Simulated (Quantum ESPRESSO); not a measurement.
Input and output of a self-consistent single point for Tl (P6_3/mmc, 4 atoms in the cell) (Quantum ESPRESSO).

Method: PBE, PseudoDojo standard norm-conserving (PBE) pseudopotentials (plane waves; Quantum ESPRESSO).

```
CELL_PARAMETERS angstrom
      3.50864     0.00000     0.00000
     -1.75432     3.03857     0.00000
      0.00000     0.00000    11.26560
ATOMIC_POSITIONS crystal
  Tl 0.00000 0.00000 0.00000
  Tl 0.00000 0.00000 0.50000
  Tl 0.33333 0.66667 0.25000
  Tl 0.66667 0.33333 0.75000
```

Reference input (self-consistent single point, DFT, PBE, plane waves, PseudoDojo standard norm-conserving (PBE) pseudopotentials): ecutwfc = 65 Ry; occupations = smearing; smearing = marzari-vanderbilt; degauss = 0.0036749 Ry; potentials = {Tl: Tl.upf}; K_POINTS = automatic 9 9 3 0 0 0; conv_thr = 1e-10 Ry. This run's input differs from it in these lines:

```diff
@@ -18,2 +18,3 @@
  degauss = 0.0036749,
+ nbnd = 26,
 /
```

The program printed (abridged):

```
     Self-consistent Calculation

     iteration #  1     ecut=    65.00 Ry     beta= 0.70

     Threshold (ethr) on eigenvalues was too large:
     Diagonalizing with lowered threshold

     total energy              =    -484.44533249 Ry
     estimated scf accuracy    <       0.02134384 Ry

     iteration #  2     ecut=    65.00 Ry     beta= 0.70

     total energy              =    -484.45068250 Ry
     estimated scf accuracy    <       0.00200412 Ry

     iteration #  3     ecut=    65.00 Ry     beta= 0.70

     total energy              =    -484.45109042 Ry
     estimated scf accuracy    <       0.00012968 Ry

   [... 5 blocks of this kind left out ...]

     iteration #  9     ecut=    65.00 Ry     beta= 0.70

     total energy              =    -484.45116332 Ry
     estimated scf accuracy    <          2.8E-10 Ry

     iteration # 10     ecut=    65.00 Ry     beta= 0.70
     End of self-consistent calculation

     the Fermi energy is    13.6196 ev

!    total energy              =    -484.45116332 Ry
     estimated scf accuracy    <          3.8E-11 Ry
     smearing contrib. (-TS)   =       0.00000000 Ry
     internal energy E=F+TS    =    -484.45116332 Ry

     convergence has been achieved in  10 iterations

     Forces acting on atoms (cartesian axes, Ry/au):

     atom    1 type  1   force =     0.00000000    0.00000000    0.00000000
   [... zero for the other atoms too ...]

     Total force =     0.000000     Total SCF correction =     0.000000

          total   stress  (Ry/bohr**3)                   (kbar)     P=       37.64
   0.00021718  -0.00000000   0.00000000           31.95       -0.00        0.00
  -0.00000000   0.00021718   0.00000000           -0.00       31.95        0.00
   0.00000000   0.00000000   0.00033333            0.00        0.00       49.03

   JOB DONE.
```

The run converged in 10 iterations. Against the reference run the free energy goes up by 347 meV/atom and the pressure goes from 0.99 to 3.76 GPa. The full log also holds: “c_bands:  1 eigenvalues not converged”.

The starting cell comes from a database of computed structures (which also holds hypothetical and non-ambient phases and stackings), without a prior relaxation at this level. Spin-orbit coupling is off. Most of the pressure comes from nbnd = 26, not from the cell's volume: the 52 electrons fill all 26 bands at every k-point, so the partly filled bands of the metal can't form. The self-consistent result is therefore not the metal's ground state, and its energy, Fermi energy and stress shouldn't be used. The reference run, with 31 bands, leaves room for them.

Cost on one core of a shared machine: roughly 93 s.
